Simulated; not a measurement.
Functionals compared on OH on the 1x1 (001) surface of C54 TiSi2 (cut with top plane 2 Si + Ti), one in a 1x1 cell, started at the site 'bridge Si-Si (span 3.0 Å)', in the program (plane waves, PAW). The structure was relaxed with PBE; the other rows are single points on it, each with its references at the same level. Cutoff 420 eV (500 eV for r2SCAN).

Host crystal: C54 TiSi2, a metal or without a clear band gap (PBE).

Slab: 14 atoms, 6.4 Å thick at the start under the adsorbate (thin: gaps and levels are the slab's own); k 8x8x1, smearing 0.1 eV, dipole-corrected; 6 atoms held, the rest relaxed; no symmetry held; no spin, no spin-orbit, no U, no dispersion correction. At the end it is bonded to Ti. In PBE it is, or lies within 0.03 eV of, the lowest of the starts that converged. These notes are the PBE run's. Adsorption energies are against H2O(g) − ½ H2(g). A negative adsorption energy means that the adsorbate is more stable on the surface than in its reference.

```tsv
functional	adsorption energy (eV)	work function of the top face (eV)	change of the work function (eV)	rough cost of the single point
PBE	-1.17	3.83	0.13	–
RPBE	-1.05	3.77	0.18	roughly 100 core-seconds
r2SCAN	-1.36	3.90	0.21	around 3 core-minutes (rough)
```

The program is an electronic-structure code.
